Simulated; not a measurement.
The parent structure is KPH2SO3 (space group Cm, No. 8).

```cif
data_H4K2O6P2S2
_chemical_formula_sum 'K2 H4 P2 S2 O6'
_space_group_name_H-M_alt 'Cm'
_space_group_IT_number 8
_space_group_name_Hall 'C -2y'
_cell_length_a 6.50001
_cell_length_b 6.26554
_cell_length_c 5.93431
_cell_angle_alpha 90.000
_cell_angle_beta 109.553
_cell_angle_gamma 90.000
loop_
_space_group_symop_operation_xyz
  'x, y, z'
  'x, -y, z'
  'x+1/2, y+1/2, z'
  'x+1/2, -y+1/2, z'
loop_
_atom_site_label
_atom_site_type_symbol
_atom_site_symmetry_multiplicity
_atom_site_Wyckoff_symbol
_atom_site_fract_x
_atom_site_fract_y
_atom_site_fract_z
_atom_site_occupancy
K1 K 2 a 0.34090 0.50000 0.61269 1
H1 H 4 b 0.02115 0.18358 0.18921 1
P1 P 2 a 0.34613 0.00000 0.11169 1
S1 S 2 a 0.38430 0.00000 0.79459 1
O1 O 2 a 0.10393 0.00000 0.09875 1
O2 O 4 b 0.45830 0.19741 0.27293 1
```
(The calculation used a cell of 8 atoms; values per cell refer to that cell.)

Levels (PAW): PBEsol (420 eV, without spin-orbit coupling); r2SCAN (500 eV, without spin-orbit coupling).

Its gap is 4.58 eV with PBEsol and 5.29 eV with r2SCAN.

Modification: every P is replaced by Si, then cell and atoms are relaxed.

With PBEsol the gap becomes 0.19 eV.

Task: If the r2SCAN correction stayed the same, what would the r2SCAN gap be, and what does the r2SCAN run give?

Result: A rigid correction of +0.71 eV gives 0.90 eV. The r2SCAN run gives 0.81 eV, so the correction itself changes by -0.09 eV.

Other magnetic orders, which the real material may have, were not ruled out. Single points use the geometry relaxed with PBEsol. No phonon test of stability was made. As relaxed here, KSiH2SO3 is a hypothetical phase, not in the database extracts checked. A zero or small gap of KSiH2SO3 can be the functional's error rather than a property of the material.
